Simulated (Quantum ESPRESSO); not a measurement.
# A self-consistent single point of SiS₂ (Ibam, 6 atoms in the cell) with Quantum ESPRESSO

Computed with revPBE, PseudoDojo standard norm-conserving (PBE) pseudopotentials (plane waves; Quantum ESPRESSO).

Input as run:

```fortran
&control
  calculation = 'scf'
  prefix = 'run'
  outdir = './tmp'
  pseudo_dir = './'
  tprnfor = .true.
  tstress = .true.
/
&system
  ibrav = 11
  celldm(1) = 10.9103866929
  celldm(2) = 1.708166653041
  celldm(3) = 0.965096904354
  nat = 6
  ntyp = 2
  ecutwfc = 60
  occupations = 'fixed'
  nbnd = 20
  input_dft = 'revpbe'
/
&electrons
  conv_thr = 1.0d-9
  mixing_beta = 0.3
/
ATOMIC_SPECIES
Si    28.0850  Si.upf
S     32.0600  S.upf
ATOMIC_POSITIONS angstrom
Si    0.0000000000    0.0000000000    4.1790105000
Si    0.0000000000    0.0000000000    1.3930035000
S    -1.7237445197   -3.7944614430    2.7860070000
S    -1.1630194803   -1.1366125570    0.0000000000
S    -1.7237445197   -6.0676865570    0.0000000000
S    -1.1630194803    1.1366125570    2.7860070000
K_POINTS automatic
6 6 6  0 0 0
```

The program printed (abridged):

```
     G-vector sticks info
     --------------------
     sticks:   dense  smooth     PW     G-vecs:    dense   smooth      PW
     Sum        2223    2223    639                67211    67211   10475

     bravais-lattice index     =           11
     lattice parameter (alat)  =      10.9104  a.u.
     unit-cell volume          =    1070.5121 (a.u.)^3
     number of atoms/cell      =            6
     number of atomic types    =            2
     number of electrons       =        32.00
     number of Kohn-Sham states=           20
     kinetic-energy cutoff     =      60.0000  Ry
     charge density cutoff     =     240.0000  Ry
     scf convergence threshold =      1.0E-09
     mixing beta               =       0.3000
     number of iterations used =            8  plain     mixing
     Exchange-correlation= REVPBE
                           (   1   4   4   4   0   0   0)

     crystal axes: (cart. coord. in units of alat)
               a(1) = (   0.500000   0.854083   0.482548 )
               a(2) = (  -0.500000   0.854083   0.482548 )
               a(3) = (  -0.500000  -0.854083   0.482548 )

     reciprocal axes: (cart. coord. in units 2 pi/alat)
               b(1) = (  1.000000  0.000000  1.036165 )
               b(2) = ( -1.000000  0.585423  0.000000 )
               b(3) = (  0.000000 -0.585423  1.036165 )

     ./Si.upf
     Pseudo is Norm-conserving + core correction, Zval =  4.0
     Using radial grid of 1510 points,  6 beta functions with:

     ./S.upf
     Pseudo is Norm-conserving + core correction, Zval =  6.0
     Using radial grid of 1148 points,  6 beta functions with:

     atomic species   valence    mass     pseudopotential
     Si                4.00    28.08500     Si( 1.00)
     S                 6.00    32.06000     S ( 1.00)

      8 Sym. Ops., with inversion, found ( 4 have fractional translation)

   Cartesian axes

     site n.     atom                  positions (alat units)
         1        Si     tau(   1) = (   0.0000000   0.0000000   0.7238227  )
         2        Si     tau(   2) = (   0.0000000   0.0000000   0.2412742  )
         3        S      tau(   3) = (  -0.2985600  -0.6572171   0.4825485  )
         4        S      tau(   4) = (  -0.2014400  -0.1968662   0.0000000  )
         5        S      tau(   5) = (  -0.2985600  -1.0509495   0.0000000  )
         6        S      tau(   6) = (  -0.2014400   0.1968662   0.4825485  )

     number of k points=    46
                       cart. coord. in units 2pi/alat
        k(    1) = (   0.0000000   0.0000000   0.0000000), wk =   0.0092593
        k(    2) = (   0.0000000  -0.0975705   0.1726942), wk =   0.0370370
        k(    3) = (   0.0000000  -0.1951410   0.3453885), wk =   0.0370370
   [... 43 lines left out ...]

     Dense  grid:    67211 G-vectors     FFT dimensions: (  60,  60,  60)

     Initial potential from superposition of free atoms

     starting charge      31.9986, renormalised to      32.0000

     Self-consistent Calculation

     iteration #  1     ecut=    60.00 Ry     beta= 0.30
     Davidson diagonalization with overlap
     ethr =  1.00E-02,  avg # of iterations =  4.7

     Threshold (ethr) on eigenvalues was too large:
     Diagonalizing with lowered threshold

     Davidson diagonalization with overlap
     ethr =  6.89E-04,  avg # of iterations =  2.3

     total energy              =    -105.32198025 Ry
     estimated scf accuracy    <       0.23426927 Ry

     iteration #  2     ecut=    60.00 Ry     beta= 0.30
     Davidson diagonalization with overlap
     ethr =  7.32E-04,  avg # of iterations =  1.2

     total energy              =    -105.30765500 Ry
     estimated scf accuracy    <       0.07278648 Ry

     iteration #  3     ecut=    60.00 Ry     beta= 0.30
     Davidson diagonalization with overlap
     ethr =  2.27E-04,  avg # of iterations =  3.9

     total energy              =    -105.31967090 Ry
     estimated scf accuracy    <       0.00534237 Ry

   [... 8 blocks of this kind left out ...]

     iteration # 12     ecut=    60.00 Ry     beta= 0.30
     Davidson diagonalization with overlap
     ethr =  8.32E-11,  avg # of iterations =  1.0

     total energy              =    -105.32026565 Ry
     estimated scf accuracy    <       0.00000002 Ry

     iteration # 13     ecut=    60.00 Ry     beta= 0.30
     Davidson diagonalization with overlap
     ethr =  6.73E-11,  avg # of iterations =  2.0

     End of self-consistent calculation

          k = 0.0000 0.0000 0.0000 (  8419 PWs)   bands (ev):

   -12.1688 -10.1384  -9.5822  -9.4781  -5.1973  -3.4949  -2.3662  -1.4951
    -1.3895  -0.3759  -0.3508   0.5439   0.6721   1.4598   1.5419   1.9538
     6.1647   6.3846   6.3949   7.7485

          k = 0.0000-0.0976 0.1727 (  8401 PWs)   bands (ev):

   -12.0681 -10.3360  -9.5878  -9.4981  -4.9490  -3.4606  -2.2321  -1.7368
    -1.6062  -0.0703   0.0324   0.2392   0.6277   1.4289   1.4876   1.8240
     6.1583   6.3659   6.7680   7.5491

   [... 44 blocks of this kind left out ...]

     highest occupied, lowest unoccupied level (ev):     2.3204    5.3387

!    total energy              =    -105.32026566 Ry
     estimated scf accuracy    <          1.6E-10 Ry

     The total energy is the sum of the following terms:
     one-electron contribution =     -22.18711646 Ry
     hartree contribution      =      22.91415929 Ry
     xc contribution           =     -31.53962137 Ry
     ewald contribution        =     -74.50768712 Ry

     convergence has been achieved in  13 iterations

     Forces acting on atoms (cartesian axes, Ry/au):

     atom    1 type  1   force =     0.00000000    0.00000000    0.00000000
     atom    2 type  1   force =     0.00000000    0.00000000   -0.00000000
     atom    3 type  2   force =     0.00285694    0.00217925   -0.00000000
     atom    4 type  2   force =    -0.00285694   -0.00217925   -0.00000000
     atom    5 type  2   force =     0.00285694   -0.00217925    0.00000000
     atom    6 type  2   force =    -0.00285694    0.00217925    0.00000000

     Total force =     0.007186     Total SCF correction =     0.000017

          total   stress  (Ry/bohr**3)                   (kbar)     P=       18.75
   0.00013079  -0.00000000  -0.00000000           19.24       -0.00       -0.00
  -0.00000000   0.00014121  -0.00000000           -0.00       20.77       -0.00
   0.00000000   0.00000000   0.00011038            0.00        0.00       16.24

   JOB DONE.
```

The run converged in 13 iterations.

The starting cell comes from a database of computed structures (which also holds hypothetical and non-ambient phases and stackings), without a prior relaxation at this level. Its lattice was rescaled by a random factor within 2.5 % of one.

Cost on one core of a shared machine: roughly 4 min.
